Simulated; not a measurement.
The starting structures come from a database of crystals and need not be the phases stable at ambient conditions.

## Evanescent states of BaF2 (P6_3/mmc, not sure to be the ambient phase, 6 atoms a cell, 17.8 Å³ an atom, -3 GPa at this level) along the normal of (110)

Computed with r2SCAN (plane waves, PAW).

The gap is the functional's own, uncorrected, and κ follows it; spin-orbit coupling is left out. Mid-gap values are interpolated between the computed energies.

Energies count from the valence-band top; κ is the least over a 6×4 mesh across the current.

| E (eV) | κ (1/Å) | where |
|---|---|---|
| 0.15 | 0.280 | Γ |
| 0.45 | 0.346 | Γ |
| 0.75 | 0.392 | Γ |
| 1.05 | 0.426 | Γ |
| 1.35 | 0.451 | Γ |
| 1.65 | (withheld) | Γ |
| 1.95 | (withheld) | Γ |
| 2.25 | (withheld) | Γ |
| 2.55 | (withheld) | Γ |
| 2.85 | (withheld) | Γ |
| 3.15 | (withheld) | Γ |
| 3.45 | (withheld) | Γ |
| 3.75 | (withheld) | Γ |
| 4.05 | (withheld) | Γ |
| 4.35 | (withheld) | Γ |
| 4.65 | (withheld) | Γ |
| 4.95 | 0.451 | Γ |
| 5.25 | 0.428 | Γ |
| 5.55 | 0.400 | Γ |
| 5.85 | 0.356 | Γ |
| 6.15 | 0.291 | Γ |
| 6.45 | 0.195 | Γ |

**Question.** Some entries are withheld; supply them.

**Answer.** 
- 1.65, κ (1/Å): 0.471
- 1.95, κ (1/Å): 0.486
- 2.25, κ (1/Å): 0.496
- 2.55, κ (1/Å): 0.503
- 2.85, κ (1/Å): 0.507
- 3.15, κ (1/Å): 0.508
- 3.45, κ (1/Å): 0.506
- 3.75, κ (1/Å): 0.501
- 4.05, κ (1/Å): 0.493
- 4.35, κ (1/Å): 0.482
- 4.65, κ (1/Å): 0.468
